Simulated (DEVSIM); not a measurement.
Device: TiN/Al2O3/SiO2/n-Si capacitor, at 300 K.

```csv
layer (left to right),material,thickness (nm),Nd (cm⁻³)
1,Al2O3,13.0,-
2,SiO2,0.500,-
3,Si,1400,1.6e17
```

Metal gate on the left, work function 4.7 eV. Fixed charge at the semiconductor interface 0 cm⁻² (in units of +e); no interface traps.

Constants are typed, rounded textbook-type inputs, not results; the design itself was drawn at random and stands for no fabricated device. Values at 300 K.

| parameter | Al2O3 | SiO2 | Si |
|---|---|---|---|
| gap (eV) | 6.8 | 9 | 1.124 |
| affinity (eV) | 1.35 | 0.9 | 4.05 |
| permittivity | 9 | 3.9 | 11.7 |
| Nc (cm⁻³) | - | - | 2.86e19 |
| Nv (cm⁻³) | - | - | 3.1e19 |

Model (solved in DEVSIM): 1D Poisson equation in equilibrium, Boltzmann statistics, complete ionisation; no quantum confinement or tunnelling. Metal contacts follow the ideal Schottky-Mott rule: no Fermi-level pinning, no interface dipoles.

Problem. Tabulate band edges, carrier densities and field at -0.2 V on the gate.

Solution. Energies count from the Fermi level of the right contact; mesh points crowd at the junctions.

```tsv
x (μm)	Ec (eV)	Ev (eV)	n (cm⁻³)	p (cm⁻³)	field (V/cm)
0.000	3.550	-3.250	< 1e2	< 1e2	-190000
0.001269	3.526	-3.274	< 1e2	< 1e2	-190000
0.003671	3.481	-3.319	< 1e2	< 1e2	-190000
0.007898	3.401	-3.399	< 1e2	< 1e2	-190000
0.01166	3.331	-3.469	< 1e2	< 1e2	-190000
0.01296	3.306	-3.494	< 1e2	< 1e2	-250000
0.01339	3.738	-5.262	< 1e2	< 1e2	-430000
0.01524	0.559	-0.565	1.2e10	9.8e9	-140000
0.01865	0.512	-0.612	7.2e10	1.6e9	-130000
0.02608	0.421	-0.703	2.4e12	4.7e7	-110000
0.04228	0.269	-0.855	8.6e14	140000	-74000
0.09783	0.135	-0.989	1.5e17	770	-1300
0.1985	0.134	-0.990	1.6e17	730	≈ 0
0.4179	0.134	-0.990	1.6e17	730	≈ 0
0.9631	0.134	-0.990	1.6e17	730	≈ 0
1.207	0.134	-0.990	1.6e17	730	≈ 0
1.319	0.134	-0.990	1.6e17	730	≈ 0
1.371	0.134	-0.990	1.6e17	730	≈ 0
1.399	0.134	-0.990	1.6e17	730	≈ 0
1.408	0.134	-0.990	1.6e17	730	≈ 0
1.411	0.134	-0.990	1.6e17	730	≈ 0
1.413	0.134	-0.990	1.6e17	730	≈ 0
```
